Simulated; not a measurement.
Short convergence ladders for the (001) slab of LiF (cut from a parent of space group no. 225; 8 atoms in the cell)

```
LiF
1.0
    2.85819     0.00000     0.00000
   -2.85819     2.85819     0.00000
    0.00000     0.00000    20.06311
F Li
4 4
Cartesian
 -1.42909   1.42909   9.02102
  0.00000   0.00000   7.00000
 -1.42909   1.42909  13.06311
  0.00000   0.00000  11.04210
  0.00000   0.00000   9.02102
 -1.42909   1.42909   7.00000
  0.00000   0.00000  13.06311
 -1.42909   1.42909  11.04210
```

Base method: PBE (plane waves, PAW).

Base settings: basis.ecutwfc = 30.9 Ry; kpoints.mp_grid.grid = 11 11 1; hamiltonian.xc = pbe; hamiltonian.pseudopotentials = {kind: paw} (the program's default PAW files); scf.occupations.method = fermi_dirac; scf.occupations.width = 0.0037 Ry.

The count of work is k-points × plane waves × bands × iterations; it is no time. 

**The vacuum**

The mesh stays at the base's, so the ladder's end is converged at best in this setting alone.

Only quantities that move along the ladder and can be compared are tabulated.

| vacuum between outermost atoms (Å) | free energy less the last step's (meV/atom) | largest difference of a force vector from the last step's (eV/Å) | gap on the mesh (eV) | count of work / last |
|---|---|---|---|---|
| 3.0 | -10.57 | 0.128 | 7.349 | 0.25 |
| 4.0 | -1.75 | 0.018 | 6.427 | 0.28 |
| 5.0 | -0.32 | 0.003 | 6.097 | 0.31 |
| 6.0 | -0.04 | 0.001 | 6.038 | 0.34 |
| 7.0 | -0.02 | 0.000 | 6.104 | 0.36 |
| 8.0 | -0.02 | 0.000 | 6.197 | 0.39 |
| 10.0 | -0.01 | 0.000 | 6.336 | 0.52 |
| 12.0 | -0.01 | 0.000 | 6.407 | 0.50 |
| 14.0 | -0.02 | 0.000 | 6.440 | 0.56 |
| 17.0 | 0.00 | 0.000 | 6.459 | 0.64 |
| 20.0 | -0.02 | 0.000 | 6.464 | 0.72 |
| 25.0 | 0.01 | 0.000 | 6.468 | 1.0 |
| 30.0 | 0.00 | 0.000 | 6.469 | 1.0 |

Smallest vacuum between outermost atoms (Å) that holds the gap on the mesh within 0.05 eV of the last step, with all finer ones: 14.0; the step before is off by 0.062 eV.

Smallest vacuum between outermost atoms (Å) that holds the free energy within 2 meV/atom of the last step, with all finer ones: 4.0, at 0.28 of the last step's count of work; the step before is off by 11 meV/atom.

Smallest vacuum between outermost atoms (Å) that holds the forces within 0.01 eV/Å of the last step, with all finer ones: 5.0, at 0.31 of the last step's count of work; the step before is off by 0.018 eV/Å.

**The plane-wave cutoff**

The mesh stays at the base's, so the ladder's end is converged at best in this setting alone.

Only quantities that move along the ladder and can be compared are tabulated.

```tsv
basis.ecutwfc	free energy less the last step's (meV/atom)	largest difference of a force vector from the last step's (eV/Å)	gap on the mesh (eV)	count of work / last
15.4 Ry	4230.49	0.158	6.534	0.17
18.4 Ry	1451.13	0.268	6.505	0.22
21.7 Ry	396.70	0.011	6.372	0.24
26.1 Ry	48.75	0.011	6.433	0.28
30.9 Ry	3.15	0.001	6.440	0.35
37.1 Ry	1.11	0.000	6.443	0.47
46.3 Ry	0.49	0.000	6.443	0.65
61.7 Ry	0.00	0.000	6.443	1.0
```

Coarsest basis.ecutwfc that holds the gap on the mesh within 0.02 eV of the last step, with all finer ones: 26.1 Ry, at 0.28 of the last step's count of work; the step before is off by 0.071 eV.

Coarsest basis.ecutwfc that holds the forces within 0.005 eV/Å of the last step, with all finer ones: 30.9 Ry, at 0.35 of the last step's count of work; the step before is off by 0.011 eV/Å.

Coarsest basis.ecutwfc that holds the free energy within 5 meV/atom of the last step, with all finer ones: 30.9 Ry, at 0.35 of the last step's count of work; the step before is off by 49 meV/atom.

On the base run: the starting cell has typed, rounded lattice constants, without a prior relaxation at this level. The slab is cut from that crystal, and its faces are unrelaxed. Its lattice was rescaled by up to half a per cent. Spin polarisation is off, though cut faces can carry moments; a gap of a slab can lie between surface states.

Keys are those of the program.
